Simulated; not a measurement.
System: rutile ZnF2. Method: LDA (PAW).

Settings: plane-wave cutoff 500 eV, 8×8×10 k mesh (along the axes of the cell as run), gaussian smearing 0.02 eV, scalar-relativistic PAW data made under PBE.

Cell (relaxed at this level):

```
CELL_PARAMETERS angstrom
      4.63025     0.00000     0.00000
      0.00000     4.63025     0.00000
      0.00000     0.00000     3.08785
ATOMIC_POSITIONS crystal
  Zn 0.00000 0.00000 0.00000
  Zn 0.50000 0.50000 0.50000
  F  0.30331 0.30331 0.00000
  F  0.80331 0.19669 0.50000
  F  0.19669 0.80331 0.50000
  F  0.69669 0.69669 0.00000
```

Problem. What does this level give for the band gap?

Solution. 
- band gap: 3.46 eV (on the SCF k mesh)

Measured, for comparison: band gap 7.5 ± 0.5 eV (temperature not stated, midpoint of the printed range; as tabulated in Kurzydłowski et al. (2020), arXiv:1912.01850). Computed (rounded) less measured: band gap -4.04 eV.

Static lattice: no zero-point or thermal effects.

Computing time: very roughly 70 core-seconds.
